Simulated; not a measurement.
Starting geometry of a relaxation of a model of amorphous Al32O50H4 on rock-salt TaN (001), as a machine-learned potential (CHGNet) left it. It is a model cell: composition and starting density were chosen by hand.

```
CELL_PARAMETERS angstrom
      8.83435     0.00000     0.00000
      0.00000     8.83435     0.00000
      0.00000     0.00000    21.04592
ATOMIC_POSITIONS crystal
  N  0.26725 0.00313 0.01319
  N  0.00010 0.26923 0.01249
  N  0.23328 0.50456 0.01460
  N  0.99951 0.76342 0.01612
  N  0.76146 0.00953 0.01312
  N  0.48922 0.26498 0.01051
  N  0.74133 0.51654 0.01551
  N  0.49927 0.76059 0.01797
  N  0.24674 0.25782 0.12840
  N  0.00257 0.01002 0.12494
  N  0.24121 0.75661 0.12057
  N  0.00865 0.51069 0.11880
  N  0.74633 0.25884 0.12588
  N  0.50098 0.00685 0.12608
  N  0.74294 0.75752 0.11970
  N  0.50980 0.50500 0.12471
  N  0.25733 0.99980 0.21700
  N  0.00333 0.23787 0.22325
  N  0.24691 0.49503 0.22438
  N  0.01960 0.73692 0.22157
  N  0.75841 0.99669 0.21755
  N  0.50166 0.24077 0.21925
  N  0.74648 0.49534 0.22654
  N  0.51819 0.73788 0.22245
  N  0.24342 0.23503 0.34995
  N  0.01867 0.99730 0.34336
  N  0.26826 0.73129 0.32753
  N  0.00400 0.50496 0.33084
  N  0.74432 0.23215 0.33409
  N  0.52716 0.97753 0.32918
  N  0.76547 0.74031 0.32593
  N  0.50366 0.48003 0.33601
  Ta 0.00447 0.01272 0.02040
  Ta 0.23694 0.26366 0.02556
  Ta 0.98047 0.52445 0.00969
  Ta 0.25316 0.74234 0.02102
  Ta 0.51956 0.00666 0.02740
  Ta 0.75856 0.26425 0.02189
  Ta 0.48982 0.51751 0.02258
  Ta 0.74215 0.76464 0.01875
  Ta 0.99548 0.26289 0.11665
  Ta 0.24747 0.01170 0.11249
  Ta 0.99124 0.75972 0.11519
  Ta 0.25544 0.50623 0.11663
  Ta 0.49666 0.26092 0.11272
  Ta 0.75650 0.01116 0.11622
  Ta 0.49157 0.75189 0.11872
  Ta 0.76332 0.50685 0.11705
  Ta 0.01473 0.98770 0.23113
  Ta 0.25145 0.24660 0.23588
  Ta 0.99751 0.48693 0.22836
  Ta 0.26623 0.74522 0.22627
  Ta 0.50481 0.99279 0.22914
  Ta 0.75185 0.24925 0.23201
  Ta 0.49568 0.48399 0.23121
  Ta 0.77207 0.73967 0.22390
  Ta 0.99171 0.25849 0.32463
  Ta 0.26098 0.98399 0.31945
  Ta 0.02930 0.74990 0.32506
  Ta 0.25002 0.48005 0.32688
  Ta 0.49731 0.24156 0.32143
  Ta 0.78262 0.97590 0.31564
  Ta 0.51061 0.72184 0.32096
  Ta 0.75204 0.50751 0.32946
  Al 0.83628 0.06107 0.56424
  Al 0.82418 0.55289 0.69572
  Al 0.78878 0.25632 0.85107
  Al 0.63352 0.32484 0.67470
  Al 0.29445 0.45774 0.51586
  Al 0.05895 0.78663 0.72810
  Al 0.60472 0.62802 0.48230
  Al 0.00732 0.36809 0.60853
  Al 0.27404 0.98886 0.92415
  Al 0.49465 0.27348 0.91893
  Al 0.64207 0.79646 0.62845
  Al 0.33415 0.60723 0.87332
  Al 0.96579 0.92544 0.45144
  Al 0.47039 0.16953 0.77002
  Al 0.46861 0.80081 0.74519
  Al 0.52869 0.97002 0.41790
  Al 0.60536 0.94177 0.86611
  Al 0.96091 0.71498 0.58079
  Al 0.96457 0.98793 0.84969
  Al 0.21443 0.19964 0.43675
  Al 0.27915 0.81158 0.46983
  Al 0.75591 0.19276 0.42808
  Al 0.97819 0.59118 0.83589
  Al 0.96271 0.48680 0.45895
  Al 0.17987 0.09440 0.55655
  Al 0.29415 0.76760 0.60118
  Al 0.17135 0.28519 0.84597
  Al 0.34263 0.28996 0.63824
  Al 0.53546 0.26075 0.51570
  Al 0.60277 0.49231 0.80747
  Al 0.76962 0.99974 0.71123
  Al 0.13589 0.12799 0.71483
  O  0.07986 0.31797 0.69555
  O  0.52659 0.28544 0.60182
  O  0.82222 0.38859 0.64552
  O  0.17012 0.42442 0.45023
  O  0.76938 0.98123 0.42282
  O  0.55453 0.29328 0.83007
  O  0.27920 0.22429 0.91256
  O  0.72731 0.18456 0.51657
  O  0.32339 0.22038 0.51339
  O  0.25362 0.16513 0.78357
  O  0.48912 0.03705 0.92195
  O  0.98594 0.59166 0.74307
  O  0.98729 0.20681 0.83456
  O  0.08638 0.76695 0.43638
  O  0.99614 0.80066 0.81751
  O  0.77443 0.56740 0.44040
  O  0.97972 0.99085 0.72127
  O  0.25368 0.84210 0.74975
  O  0.44314 0.77388 0.65754
  O  0.48953 0.76461 0.43421
  O  0.24842 0.11031 0.64307
  O  0.99739 0.17145 0.58619
  O  0.97049 0.52655 0.54638
  O  0.79845 0.46760 0.83493
  O  0.54650 0.18386 0.42800
  O  0.17137 0.49173 0.84220
  O  0.67775 0.78098 0.90753
  O  0.31807 0.98870 0.42173
  O  0.28925 0.77907 0.91178
  O  0.27725 0.92104 0.54634
  O  0.48515 0.97116 0.79772
  O  0.21573 0.40549 0.59444
  O  0.11173 0.75252 0.63963
  O  0.07950 0.08347 0.47719
  O  0.28543 0.65543 0.52988
  O  0.67439 0.16881 0.72925
  O  0.43309 0.31232 0.71108
  O  0.71072 0.26444 0.92843
  O  0.49525 0.45529 0.49376
  O  0.06454 0.99372 0.92087
  O  0.46252 0.64170 0.80493
  O  0.46321 0.48590 0.91530
  O  0.72799 0.98895 0.62729
  O  0.92247 0.30327 0.42428
  O  0.66893 0.82806 0.72433
  O  0.61537 0.73260 0.55105
  O  0.76955 0.04090 0.84165
  O  0.82176 0.69766 0.63966
  O  0.64877 0.49781 0.72514
  O  0.91641 0.88241 0.53585
  H  0.25145 0.90020 0.78956
  H  0.74163 0.70293 0.88869
  H  0.06723 0.40587 0.72414
  H  0.96682 0.58333 0.91910
```

Calculation: PBE, scalar-relativistic without spin-orbit coupling (plane waves to 420 eV, PAW). Sampling: a 2×2×1 Γ-centred mesh; Fermi-Dirac width 0.1 eV; no spin polarisation. The cell may change along c alone.

Bonds are counted up to N-N 1.70 Å, N-Ta 2.56 Å, N-Al 2.30 Å, N-O 1.64 Å, N-H 1.22 Å, Ta-Ta 3.12 Å, Ta-Al 2.89 Å, Ta-O 2.60 Å, Ta-H 2.21 Å, Al-Al 2.66 Å, Al-O 2.44 Å, Al-H 1.82 Å, O-O 1.58 Å, O-H 1.16 Å, H-H 0.90 Å. Two cations that share two anions don't count as bonded, nor two that share one unless they lie closer than Ta-Ta 3.04 Å, Ta-Al 2.81 Å, Al-Al 2.59 Å.

Problem. What does the relaxation do?

Solution. The energy falls by 25 meV/atom in 38 steps, and the largest force component goes from 2.20 to 0.018 eV/Å. The calculation finished and met its thresholds. The volume changes by +0.3 %, to 1647.0 Å³ (the energy change holds a step of up to some meV/atom where a fresh plane-wave basis is taken at the new cell). Stress components of up to 6.4 GPa stay. Mean coordination at one set of cut-offs (metal atoms count anions alone where O, N, F or Cl are present; crystal and film together): N 5.66 to 5.66, Ta 5.94 to 5.91, Al 4.53 to 4.59, O 3.14 to 3.16, H 1.25 to 1.25.

Problem. Which 6 atoms move most, and how (Å, apart from the cell's own change and a common shift)?

Solution. 
| atom | dx | dy | dz |
|---|---|---|---|
| H148 | -0.99 | -0.17 | 0.39 |
| O116 | 0.49 | -0.05 | -0.18 |
| Al84 | -0.39 | 0.30 | 0.17 |
| H147 | -0.12 | -0.43 | 0.10 |
| O140 | 0.34 | -0.17 | 0.15 |
| Al85 | -0.35 | 0.17 | 0.14 |
